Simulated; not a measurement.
## DyAg2 (I4/mmm, No. 139)

The numbers are results of r²SCAN (PAW), not measurements.

Settings: plane-wave cutoff 560 eV, 22×22×22 k mesh, Fermi–Dirac smearing 0.05 eV, spin-polarised with parallel moments, scalar-relativistic PAW data made under PBE.

Cell (relaxed at this level):

```yaml
crystal:
  lattice:
    - [-1.85741, 1.85741, 4.69458]
    - [1.85741, -1.85741, 4.69458]
    - [1.85741, 1.85741, -4.69458]
  atoms:
    - { symbol: Dy, position: [0.00000, 0.00000, 0.00000] }
    - { symbol: Ag, position: [0.32668, 0.32668, 0.00000] }
    - { symbol: Ag, position: [0.67332, 0.67332, 0.00000] }
```

```
Item                Value
---------------  --------
bulk modulus B0  69.5 GPa
```

Note: the magnetic order was assumed, not searched for or taken from measurement; the bulk modulus is −V dP/dV from two relaxed cells at ±2 % in volume; the 4f shell is treated without U or exact exchange, so its levels and filling can be wrong.

The run started spin-polarised and ended ferromagnetic, with 4.82 μB per cell (one Dy atom).

Spin–orbit coupling is not included.

It cost around 110 core-minutes (rough) of CPU time.

The program is a code for electronic structure.
